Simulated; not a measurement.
Terminations of the (110) surface of bcc Nb, measured from the surface 'clean 1x1'. Atoms come from or go to: Ag: fcc Ag, Al: fcc Al, Co: hcp Co, ferromagnetic, Cu: fcc Cu, Nb: bcc Nb, Ru: hcp Ru, Sc: hcp Sc, Se: trigonal Se, Sn: beta tin, Zn: hcp Zn, Zr: hcp Zr. ΔE is the energy of forming the row's surface from that one (negative: more stable at these reservoirs); the vacuum level's shift is aligned on the shared bottom. No zero-point or thermal terms. These are constructed structures in small cells; real faces may alloy, dewet or reconstruct in larger ones, and not all known structures of the face are among them. Slabs of about 12 Å with all that they carry, Fermi-Dirac smearing of 0.1 eV. Bottom of the slabs: a bare face, its two planes held. Relaxed from the named starts with such symmetry as they have, on meshes of like density; energies extrapolated to zero smearing; no spin-orbit coupling, no U. Spin-polarised runs, if any, are marked in brackets, and their order is one that fits the cell; the others ran without spin. A dash marks a value that is undefined for that row (no clear gap, or no work function of a gapped slab) or was not read reliably on its mesh.

Level of theory: PBE (plane waves to 420 eV, PAW).

| surface | atoms added per 1x1 | ΔE per 1x1 (eV) | shift of the vacuum level (eV) | work function (eV) |
|---|---|---|---|---|
| a pseudomorphic layer of Co in the host's stacking [spin, 1.5 μB a cell] | +1 Co | 0.20 | -0.43 | 4.06 |
| a layer of Sc in place of the second plane | -1 Nb, +1 Sc | 0.51 | 0.21 | 4.70 |
| a layer of Sn in place of the second plane | -1 Nb, +1 Sn | 0.62 | 0.53 | 5.02 |
| a layer of Ru in place of the second plane | -1 Nb, +1 Ru | ? | -0.10 | 4.40 |
| a layer of Zr in place of the second plane | -1 Nb, +1 Zr | 0.35 | 0.12 | 4.61 |
| p(2x2) layer of Se, one a cell, on the site that continues the host's stacking | +0.25 Se | -0.79 | 0.33 | 4.82 |
| a layer of Cu in place of the third plane | +1 Cu, -1 Nb | 0.29 | 0.04 | 4.50 |
| a layer of Zn in place of the third plane | -1 Nb, +1 Zn | ? | -0.01 | 4.48 |
| a layer of Cu in place of the second plane | +1 Cu, -1 Nb | 0.68 | 0.37 | 4.86 |
| a layer of Sc in place of the third plane | -1 Nb, +1 Sc | 0.40 | -0.03 | 4.47 |
| a layer of Ag in place of the third plane | +1 Ag, -1 Nb | 0.33 | -0.02 | 4.46 |
| a layer of Al in place of the third plane | +1 Al, -1 Nb | ? | 0.03 | 4.53 |

**Question.** Some entries are withheld; supply them.

**Answer.** 
- a layer of Ru in place of the second plane, ΔE per 1x1 (eV): -0.03
- a layer of Zn in place of the third plane, ΔE per 1x1 (eV): 0.07
- a layer of Al in place of the third plane, ΔE per 1x1 (eV): -0.41
